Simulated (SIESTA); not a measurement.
A self-consistent single point of a (110) slab of Fe (cut from a parent of space group no. 229; 3 atoms in the cell) with SIESTA.

Computed with GGA PBE, numerical atomic orbitals DZP, PseudoDojo PBE standard norm-conserving potentials (rewritten from UPF to PSML) run with SIESTA.

```xyz
3
Lattice="2.4780 0.0000 0.0000 -3.3040 2.3363 0.0000 0.0000 0.0000 18.0466" Properties=species:S:1:pos:R:3 pbc="T T T"
Fe     0.0000     1.7522     7.0000
Fe     1.6520     0.5841     9.0233
Fe     0.0000     1.7522    11.0466
```
Moments meant for the start (each program seeds them in its own way; μB, in the order of the atoms Fe Fe Fe): 4.0 4.0 4.0.

Reference input (self-consistent single point, DFT, GGA PBE, numerical atomic orbitals DZP, PseudoDojo PBE standard norm-conserving potentials (rewritten from UPF to PSML)): XC.functional = GGA; XC.authors = PBE; potentials = PseudoDojo PBE standard; PAO.BasisSize = DZP; PAO.EnergyShift = 0.01 Ry; MeshCutoff = 300 Ry; kgrid.MonkhorstPack = 10 10 1; OccupationFunction = MP; OccupationMPOrder = 0; ElectronicTemperature = 0.1 eV; Spin = polarized; DM.InitSpin = [1 +4.00, 2 +4.00, 3 +4.00]. This run's input differs from it in these lines:

```diff
@@ -26,3 +26,3 @@
 PAO.EnergyShift              0.01 Ry
-MeshCutoff                   300 Ry
+MeshCutoff                   210 Ry
 %block kgrid.MonkhorstPack
```

Output (repeated stretches shortened):

```
        iscf     Eharris(eV)        E_KS(eV)     FreeEng(eV)     dDmax    Ef(eV) dHmax(eV)
   scf:    1   -10187.161920   -10216.990799   -10217.008768  0.792191 -2.130562 16.255745
     spin moment: {S} , |S| = {        0.0        0.0    8.93921 }     8.93921
   scf:    2   -10226.818822   -10222.468694   -10222.487297  0.226688 -3.073016  9.448565
     spin moment: {S} , |S| = {        0.0        0.0    8.89907 }     8.89907
   scf:    3   -10227.120422   -10225.602742   -10225.620642  0.144346 -3.883185  6.754832
     spin moment: {S} , |S| = {        0.0        0.0    8.77678 }     8.77678
   [... lines left out ...]
     spin moment: {S} , |S| = {        0.0        0.0    8.03300 }     8.03300
   scf:   27   -10226.679841   -10226.679841   -10226.696138  0.000014 -4.113961  0.002257
     spin moment: {S} , |S| = {        0.0        0.0    8.03296 }     8.03296
   scf:   28   -10226.679842   -10226.679841   -10226.696138  0.000015 -4.113992  0.001198
     spin moment: {S} , |S| = {        0.0        0.0    8.03290 }     8.03290
   scf:   29   -10226.679842   -10226.679842   -10226.696138  0.000013 -4.114021  0.000689
     spin moment: {S} , |S| = {        0.0        0.0    8.03285 }     8.03285
SCF Convergence by DM+H criterion
max |DM_out - DM_in|         :     0.0000125548
max |H_out - H_in|      (eV) :     0.0006889873
SCF cycle converged after 29 iterations

Using DM_out to compute the final energy and forces

siesta: E_KS(eV) =           -10226.6798

siesta: E_KS - E_eggbox =    -10226.6798

siesta: Atomic forces (eV/Ang):
     1   -0.000000    0.000000    0.311424
     2   -0.000000    0.000000    0.000008
     3   -0.000000    0.000000   -0.311432
   Tot   -0.000000    0.000000    0.000000
   Max    0.311432
   Res    0.146809    sqrt( Sum f_i^2 / 3N )
   Max    0.311432    constrained

Stress tensor Voigt[x,y,z,yz,xz,xy] (kbar):       46.18       48.88       19.06        0.00        0.00        1.71
(Free)E + p*V (eV/cell)   -10229.1769
Target enthalpy (eV/cell)   -10226.6961

   [... lines left out ...]
siesta: FreeEng =    -10226.696138
siesta: Cell volume =        104.480234 Ang**3
siesta:         -38.04144491        -31.59972449  kBar
   [... lines left out ...]

mulliken: Qtot =       19.984

Mulliken Atomic Populations:
Atom #   charge [q] valence [e]      Sz [e]  Species
     1     0.112219   15.887781    2.783762  Fe
     2    -0.224445   16.224445    2.465325  Fe
     3     0.112226   15.887774    2.783767  Fe
 Total     0.000000                8.032854

siesta: Electric dipole (a.u.)  =    0.000000    0.000000    0.000032
siesta: Electric dipole (Debye) =    0.000000    0.000000    0.000081
```

The run converged in 29 iterations. Against the reference run the free energy goes down by 2.5 meV/atom, the largest force stays at 0.311 eV/Å and the size of the net moment stays at 2.68 μB/atom.

The starting cell has typed, rounded lattice constants, without a prior relaxation at this level. The slab is cut from that crystal, and its faces are unrelaxed. Its lattice was rescaled by up to half a per cent. The magnetic order is the one reached from the typed start; others were not searched systematically. Values carry the incompleteness of an atom-centred basis.

Cost on one core of a shared machine: roughly 50 s.
